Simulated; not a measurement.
## Ir: response to strain

Take Ir in the fcc (Cu type) structure (space group Fm-3m, No. 225; relaxed with 0.1 eV smearing) as the base.

```xyz
1
Lattice="0.0000 1.9358 1.9358 1.9358 0.0000 1.9358 1.9358 1.9358 0.0000" Properties=species:S:1:pos:R:3 pbc="T T T"
Ir     0.0000     0.0000     0.0000
```

Cartesian axes are those of the cell as printed.

Strains are applied to the cell and any free atomic positions relax.

Method: Kohn–Sham DFT with the PBE functional, run with PAW and 420 eV plane waves, no SOC.

Notes on the quantities. pressure: mean of the normal stresses, compression positive; energy relative to the base: free energy F.

```csv
change,pressure,energy relative to the base,volume per atom
base,0.0 GPa,0 meV/atom,14.51 Å³
tensor shear ε_xy = +1.43 %,0.4 GPa,+9.5 meV/atom,14.50 Å³
tensor shear ε_xy = +1.71 %,0.6 GPa,+14 meV/atom,14.50 Å³
tensor shear ε_xy = +0.29 %,0.0 GPa,+0.4 meV/atom,14.51 Å³
tensor shear ε_xy = +0.57 %,0.1 GPa,+1.5 meV/atom,14.51 Å³
tensor shear ε_xy = +2.00 %,0.8 GPa,+19 meV/atom,14.50 Å³
tensor shear ε_xy = +1.14 %,0.2 GPa,+6.0 meV/atom,14.51 Å³
tensor shear ε_xy = +0.86 %,0.1 GPa,+3.4 meV/atom,14.51 Å³
```

No phonon test of stability was made. All final runs are without spin polarisation.
